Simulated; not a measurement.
Sensitivity of a calculation on Al₂MnSe₄ (Fd-3m, 14 atoms in the cell) to its settings

```yaml
crystal:
  lattice:
    - [0.00000, 5.19810, 5.19810]
    - [5.19810, 0.00000, 5.19810]
    - [5.19810, 5.19810, 0.00000]
  atoms:
    - { symbol: Al, position: [0.12500, 0.12500, 0.12500] }
    - { symbol: Al, position: [0.62500, 0.12500, 0.12500] }
    - { symbol: Al, position: [0.12500, 0.62500, 0.12500] }
    - { symbol: Al, position: [0.12500, 0.12500, 0.62500] }
    - { symbol: Mn, position: [0.75000, 0.75000, 0.75000], spin: 4.0 }
    - { symbol: Mn, position: [0.50000, 0.50000, 0.50000], spin: 4.0 }
    - { symbol: Se, position: [0.36260, 0.36260, 0.36260] }
    - { symbol: Se, position: [0.91220, 0.36260, 0.36260] }
    - { symbol: Se, position: [0.36260, 0.91220, 0.36260] }
    - { symbol: Se, position: [0.36260, 0.36260, 0.91220] }
    - { symbol: Se, position: [0.88740, 0.88740, 0.88740] }
    - { symbol: Se, position: [0.33780, 0.88740, 0.88740] }
    - { symbol: Se, position: [0.88740, 0.33780, 0.88740] }
    - { symbol: Se, position: [0.88740, 0.88740, 0.33780] }
```
(The spins are starting values, not results.)

Base run A: PBE, self-consistent single point.

Its settings: basis.ecutwfc = 420 eV; kpoints.mp_grid.grid = 3 3 3; hamiltonian.xc = pbe; hamiltonian.pseudopotentials = {kind: paw}, with the files named one by one; magnetization.spin_polarized = true; scf.occupations.method = cold; scf.occupations.width = 0.2 eV.

The starting cell was generated: these elements placed on a structure prototype, without a prior relaxation; it need not be a known phase or ordering of this composition. The magnetic order is the one reached from the typed start; others were not searched systematically. The program warned that, by what it read of turns of the moments, another magnetic order lies lower. In the base run, with a pressure of about 10 GPa the cell is away from its equilibrium volume at this level. In the base run, forces exceed 1 eV/Å. The program's pressure includes its estimate of the finite-basis (Pulay) stress.

ΔF is the free energy per atom less that of run A. A dash stands where there is no value to compare (another energy zero or no entropy term, no result, no spin, no clean gap, or a mesh too coarse for one). 

Runs E sample the zone with one or two k-points, far too few for so small a cell.

Runs:
- B: scf.convergence.dr2_threshold: default (1e-07 eV) → 0.01 eV; width narrowed by the program to 0.0830 eV
- C: scf.occupations.width: 0.2 eV → 0.5 eV
- D: opposed starting moments; width narrowed by the program to 0.1680 eV
- E: kpoints.mp_grid.grid: 3 3 3 → 1 1 1
- F: scf.mixing.preconditioner: default (the program chose Kerker) → kerker_dos; width narrowed by the program to 0.0831 eV
- G: scf.mixing.algorithm: default (the program chose MSR1) → anderson; scf.mixing.ndim: default → 3; width narrowed by the program to 0.0831 eV
- H: scf.mixing.algorithm: default (the program chose MSR1) → broyden; scf.mixing.beta: default → 0.05; width narrowed by the program to 0.0831 eV
- I: scf.mixing.algorithm: default (the program chose MSR1) → broyden; scf.mixing.beta_mag: default → 1; width narrowed by the program to 0.0831 eV

```tsv
run	ΔF (meV/atom)	pressure (GPa)	largest force (eV/Å)	gap on the mesh (eV)	size of the net moment (μB/atom)	k-points
A	0.00	9.57	1.180	0.623	0.71	4
B	0.00	9.57	1.180	0.623	0.71	4
C	5.9	9.46	1.188	–	0.71	4
D	-3.2	9.43	1.200	1.367	0.00	4
E	807.2	14.46	0.631	–	0.71	1
F	0.00	9.57	1.180	0.623	0.71	4
G	0.00	9.57	1.180	0.623	0.71	4
H	0.00	9.57	1.180	0.623	0.71	4
I	0.00	9.57	1.180	0.623	0.71	4
```

Run C against A: The free energy rises by 5.9 meV/atom, the pressure goes from 9.57 to 9.46 GPa, the largest force moves little (1.180 to 1.188 eV/Å) and the size of the net moment stays at 0.71 μB/atom.

Run G against A: The free energy stays essentially unchanged (within 1 meV/atom), the pressure stays at 9.57 GPa, the largest force stays at 1.180 eV/Å, the gap on the mesh stays at 0.623 eV and the size of the net moment stays at 0.71 μB/atom.

Run E against A: The free energy goes up by 807 meV/atom, the pressure goes from 9.57 to 14.46 GPa, the largest force goes from 1.180 to 0.631 eV/Å and the size of the net moment stays at 0.71 μB/atom.

Keys are those of the program.
